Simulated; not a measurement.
InP (model structure, within 0.1 Å of P6₂22, No. 180, 6 atoms in the cell), treated with PBEsol (plane waves, PAW).

Run with plane-wave cutoff 520 eV, 18×18×6 k mesh (along the axes of the cell as run), Fermi–Dirac smearing 0.05 eV, scalar-relativistic PAW data made under PBE.

Cell (relaxed at this level):

```cif
data_In3P3
_chemical_formula_sum 'In3 P3'
_space_group_name_H-M_alt 'P6222'
_space_group_IT_number 180
_space_group_name_Hall 'P 62 2 (0 0 4)'
_cell_length_a 4.12066
_cell_length_b 4.12066
_cell_length_c 9.25003
_cell_angle_alpha 90.000
_cell_angle_beta 90.000
_cell_angle_gamma 120.000
loop_
_atom_site_label
_atom_site_type_symbol
_atom_site_symmetry_multiplicity
_atom_site_Wyckoff_symbol
_atom_site_fract_x
_atom_site_fract_y
_atom_site_fract_z
_atom_site_occupancy
In1 In 3 d 0.50000 0.00000 0.50000 1
P1 P 3 c 0.50000 0.00000 0.00000 1
```

Question: Estimate the bulk modulus B0 that the calculation returns.

Answer: 
* **bulk modulus B0**: 73.3 GPa

Note: the bulk modulus is −V dP/dV from two relaxed cells at ±2 % in volume.

Spin–orbit coupling is not included.

Cost on a shared machine: about 16 core-minutes (a rough figure).

A model structure was made by putting elements into a prototype or built by hand; it is no filed structure, need not be a known phase, and can be a saddle point held by its symmetry.
